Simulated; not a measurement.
**A computed series for hypothetical P6_3/mmc GeS2: element substitutions**

The reference is GeS$_{2}$ in the 2H-MoS2 type structure (space group P6_3/mmc, No. 194; a = 3.382 Å, c = 10.391 Å; a hypothetical phase, not in the database extracts checked; layers stacked along the Cartesian z axis, but with no true van der Waals gap: S–S contacts between them are only 2.90 Å).

Each row replaces one element on all its sites; cell and atoms are relaxed.

Calculations: Kohn–Sham DFT with the PBEsol-D3(BJ) functional, run with PAW and 420 eV plane waves, no SOC, earlier PAW set.

| variant | volume per atom | c/a ratio | band gap |
|---|---|---|---|
| base | 17.16 Å³ | 3.072 | zero |
| Ge → Mo | 16.33 Å³ | 3.765 | 0.52 eV |
| S → P | 15.78 Å³ | 3.256 | zero |
| S → Se | 20.23 Å³ | 3.033 | zero |

Stability against distortions was not tested. As relaxed here, GeP2 and GeSe2 are hypothetical phases, not in the database extracts checked. The final runs are not spin-polarised. MoS2 is the compound that the structure type is named after, and it keeps that structure on relaxing, though its c/a ratio differs much from the parent's. In GeP2 the layers have moved together and are joined by P–P bonds, so it is no longer a layered crystal.
